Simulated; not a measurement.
Consider BaTiO3 (space group R3m, No. 160; a = 5.635 Å, c = 6.926 Å (hexagonal axes)).

One thing is altered: cell and atoms relaxed at a pressure of 10 GPa.

Levels (PAW, earlier PAW set): PBEsol (420 eV, spin-orbit coupling left out); PBEsol+SOC (420 eV, spin-orbit coupling included).

The geometry is relaxed with PBEsol.

| Quantity | Result |
|---|---|
| PBEsol lowest conduction level above the VBM at special points | Γ 1.92 eV; L 2.08 eV; S₂ 3.96 eV; S₀ 3.96 eV |
| PBEsol width of the top valence band | 1.00 eV |

Q: Predict the lowest conduction level above the VBM at special points, width of the top valence band and valence-band top at Γ from PBEsol+SOC.

A: The lowest conduction level above the VBM at special points changes from Γ 1.92 eV; L 2.08 eV; S₂ 3.96 eV; S₀ 3.96 eV to Γ 1.86 eV; L 2.03 eV; S₂ 3.90 eV; S₀ 3.90 eV; the width of the top valence band goes up by 0.045 eV, from 1.00 eV to 1.04 eV; the valence-band top at Γ (three highest Kramers pairs, from the VBM) amounts to 0.00, 0.00, -0.16 eV.

Single points use the geometry relaxed with PBEsol. Differences between runs with and without spin-orbit coupling are approximate. The levels and masses belong to the bands next to the band gap. Load acts through the strain it causes; cell and atoms are relaxed under it. No phonon test of stability was made. No other phases were tried under pressure. The runs without spin-orbit coupling are not spin-polarised. This is not the structure that BaTiO3 has at room temperature and ambient pressure.
